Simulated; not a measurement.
## FeS2, pressure series

Start from FeS2 (space group Pa-3, No. 205; non-magnetic).

```xyz
12
Lattice="5.4029 0.0000 0.0000 0.0000 5.4029 0.0000 0.0000 0.0000 5.4029" Properties=species:S:1:pos:R:3 pbc="T T T"
Fe     0.0000     0.0000     0.0000
Fe     2.7014     2.7014     0.0000
Fe     0.0000     2.7014     2.7014
Fe     2.7014     0.0000     2.7014
S      2.0801     2.0801     2.0801
S      4.7815     0.6213     3.3227
S      3.3227     4.7815     0.6213
S      0.6213     3.3227     4.7815
S      3.3227     3.3227     3.3227
S      0.6213     4.7815     2.0801
S      2.0801     0.6213     4.7815
S      4.7815     2.0801     0.6213
```

Cell and atoms are relaxed at each pressure.

Calculations: Kohn–Sham DFT with the r2SCAN functional, run with PAW and 500 eV plane waves, without spin-orbit coupling.

Notes on the quantities. enthalpy: H = E + PV relative to the base's energy; band gap: an upper bound: an edge found on the path is not a true extremum; the base alone.

| case | enthalpy | density | band gap |
|---|---|---|---|
| base | – | 5.05 g/cm³ | 0.92 eV |
| pressure 4.5 GPa | +0.36 eV/atom | 5.19 g/cm³ | 0.87 eV |
| pressure 9 GPa | +0.72 eV/atom | 5.32 g/cm³ | 0.82 eV |
| pressure 15 GPa | +1.18 eV/atom | 5.47 g/cm³ | 0.77 eV |
| pressure 22.5 GPa | +1.74 eV/atom | 5.64 g/cm³ | 0.72 eV |
| pressure 30 GPa | +2.28 eV/atom | 5.80 g/cm³ | 0.67 eV |

Load acts through the strain it causes; cell and atoms are relaxed under it. Stability against distortions was not tested. Competing high-pressure phases were not computed. Starting moments died away, wholly or in part, for the base; another magnetic solution may exist. The final runs are not spin-polarised.
